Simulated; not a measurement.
Start of a relaxation of wurtzite GaN, (0001) cell, strained to InN -1.0% (held in plane at the lattice of InN strained by -1 %):

```
CELL_PARAMETERS angstrom
      3.54496     0.00000     0.00000
     -1.77248     3.07003     0.00000
      0.00000     0.00000     4.86850
ATOMIC_POSITIONS crystal
  Ga 0.33333 0.66667 0.00000
  N  0.33333 0.66667 0.37600
  Ga 0.66667 0.33333 0.50000
  N  0.66667 0.33333 0.87600
```

Level of theory: PBE (plane waves to 420 eV, PAW). No spin–orbit coupling. Its k-point mesh 12×12×7, Fermi–Dirac width 0.01 eV.

Held fixed: cell quantities a, b, angles; free forces relaxed under 0.01 eV/Å.

**Question.** What does it relax into, and how much energy is released?

**Answer.** The energy falls by 0.240 eV, and the end has space group P6_3mc, which the start had and the run cannot lower.

```
CELL_PARAMETERS angstrom
      3.54496     0.00000     0.00000
     -1.77248     3.07003     0.00000
      0.00000     0.00000     5.00575
ATOMIC_POSITIONS crystal
  Ga 0.33333 0.66667 0.99074
  N  0.33333 0.66667 0.38526
  Ga 0.66667 0.33333 0.49074
  N  0.66667 0.33333 0.88526
```
